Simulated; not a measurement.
## Br on the 1x1 (100) surface of rock-salt TiC (cut with top plane C + Ti), one in a 2x2 cell, started at the site 'bridge C-Ti (span 2.2 Å)'

Host crystal: rock-salt TiC, a metal or without a clear band gap (PBE).

Calculation: PBE (plane waves to 420 eV, PAW).

Slab: 33 atoms, 6.6 Å thick at the start under the adsorbate (thin: gaps and levels are the slab's own); k 5x5x1, smearing 0.1 eV, dipole-corrected; 16 atoms held, the rest relaxed; symmetry of the start imposed; no spin, no spin-orbit, no U, no dispersion correction. At the end it is bonded to Ti. In PBE it is, or lies within 0.03 eV of, the lowest of the starts that converged.

```json
{
 "adsorption energy against ½ Br2(g)": "-0.57 eV",
 "work_function_of_the_top_face": "6.32 eV",
 "change_of_the_work_function": "1.87 eV",
 "change_of_the_step_from_the_bottom_to_the_top_vacuum_level_against_the_clean_slab": "1.80 eV",
 "energy_released_by_relaxation": "0.34 eV",
 "height of the binding atom over the mean of the host atoms within 0.3 Å of the top one": "263.9 pm",
 "nearest_host_atoms_of_the_binding_atom": "Ti at 2.48 Å, C at 3.42 Å, C at 3.42 Å",
 "largest_move_of_a_host_atom": "0.23 Å",
 "note": "in the relaxation the adsorbate left its starting site by 1.1 Å",
 "cost": "roughly 40 core-minutes"
}
```

A negative adsorption energy means that the adsorbate is more stable on the surface than in its reference.
